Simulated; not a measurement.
Results of PBE0 (plane waves, PAW) for cubic perovskite KMgF3.

Run with plane-wave cutoff 460 eV, 6×6×6 k mesh, Fermi–Dirac smearing 0.01 eV, scalar-relativistic PAW data made under PBE.

Results at a series of volumes:

```
V (Å³/atom)  E − E_lowest (meV/atom)
-----------  -----------------------
12.172                          8.63
12.492                          2.21
12.813                          0.00
13.063                          0.86
13.453                          6.14
```

**Question.** What bulk modulus B0 and pressure derivative B′ does a third-order Birch–Murnaghan fit give?

**Answer.** V0 = 12.838 Å³/atom, B0 = 72.8 GPa, B′ = 4.4 (fit to the energies at full precision).

Measured, for comparison: bulk modulus 75.1 GPa (room temperature, not corrected to a static lattice, sources range from 71.2 to 75.1; as tabulated in Vaitheeswaran et al. (2007), arXiv:cond-mat/0703621); equilibrium volume per atom 12.70 Å³/atom (room temperature, not corrected to a static lattice; as tabulated in Vaitheeswaran et al. (2007), arXiv:cond-mat/0703621). Computed less measured: bulk modulus -3.1 % (inside the range of the sources held), equilibrium volume per atom +1.1 %.

Note: the relaxation could not lower the start's symmetry, so the cell can be a saddle point above a distorted one.

It cost around 9 core-minutes (rough) of CPU time.
